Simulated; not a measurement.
# Response to strain in SnTe

The reference is SnTe in the rock salt structure (space group Fm-3m, No. 225; a = 6.409 Å). Axes: x, y, z lie along the cube axes.

Strains are applied to the cell and any free atomic positions relax.

The values are results of PBE (PAW; 420 eV plane waves; scalar-relativistic without spin-orbit coupling), earlier PAW set, not measurements.

Task: Only one of these has no band gap. Which?
(A) uniaxial strain ε_zz = +0.88 %
(B) tensor shear ε_yz = −0.71 %
(C) uniaxial strain ε_yy = +3.70 %

Result: B, tensor shear ε_yz = −0.71 %. Computed: tensor shear ε_yz = −0.71 %: zero; uniaxial strain ε_zz = +0.88 %: 0.07 eV; uniaxial strain ε_yy = +3.70 %: 0.09 eV

Spin-orbit coupling, missing from the scalar runs, can matter with Te. No phonon test of stability was made. The final runs are not spin-polarised. A zero or small gap of SnTe can be the functional's error rather than a property of the material.
